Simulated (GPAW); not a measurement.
Band structure of FeAs2 (P1, 6 atoms in the cell).

```yaml
crystal:
  lattice:
    - [5.24610, 0.00000, 0.00000]
    - [0.00000, 5.96022, 0.00000]
    - [0.00000, 0.00000, 2.87388]
  atoms:
    - { symbol: Fe, position: [0.00479, 0.99521, 0.00285] }
    - { symbol: Fe, position: [0.48401, 0.49974, 0.49724] }
    - { symbol: As, position: [0.18626, 0.36282, 0.98356] }
    - { symbol: As, position: [0.82684, 0.63988, 0.00411] }
    - { symbol: As, position: [0.67441, 0.14630, 0.49333] }
    - { symbol: As, position: [0.32370, 0.85606, 0.51892] }
```

Level of theory: LDA (Perdew-Wang 92), GPAW PAW datasets LDA (gpaw-data 1.0.1) (plane waves; GPAW 25.7.0).

Settings: mode = pw; ecut = 850 eV; xc = LDA; kpts = 3 3 5; mesh shift (steps) = 0 0 0; occupations.name = fermi-dirac; occupations.width = 0.01 eV; nbands = -4; convergence.bands = -2; symmetry.symmorphic = false; symmetry.tolerance = 0.0005; maxiter = 100; bandpath_npoints = 40.

The starting cell comes from a database of computed structures (which also holds hypothetical and non-ambient phases and stackings), without a prior relaxation at this level. Its atoms were displaced at random from the sites of space group no. 58.

Problem. Predict the gap along the standard path and the places of the band edges.

Solution. The gap along the path is 0.25 eV, from R to a point between Γ and X; the smallest direct gap on it is 0.48 eV.

Levels in eV from the top of the valence band on the SCF mesh, bands 15 to 22:
| point | 15 | 16 | 17 | 18 | 19 | 20 | 21 | 22 |
|---|---|---|---|---|---|---|---|---|
| Γ | -0.57 | -0.24 | -0.15 | -0.06 | 1.65 | 2.52 | 4.13 | 4.85 |
| X | -0.94 | -0.92 | -0.33 | -0.27 | 0.50 | 0.60 | 1.85 | 1.96 |
| S | -0.95 | -0.89 | -0.50 | -0.38 | 0.73 | 0.86 | 1.77 | 1.81 |
| Y | -0.62 | -0.34 | -0.29 | -0.12 | 3.05 | 3.27 | 3.80 | 3.83 |
| Z | -0.33 | -0.25 | -0.17 | -0.15 | 2.39 | 2.66 | 2.91 | 3.10 |
| U | -1.08 | -0.91 | -0.49 | -0.42 | 0.45 | 0.56 | 0.94 | 0.95 |
| R | -0.94 | -0.75 | -0.05 | 0.02 | 0.50 | 0.60 | 2.44 | 2.60 |
| T | -0.97 | -0.82 | -0.23 | -0.08 | 1.38 | 1.45 | 4.31 | 4.45 |
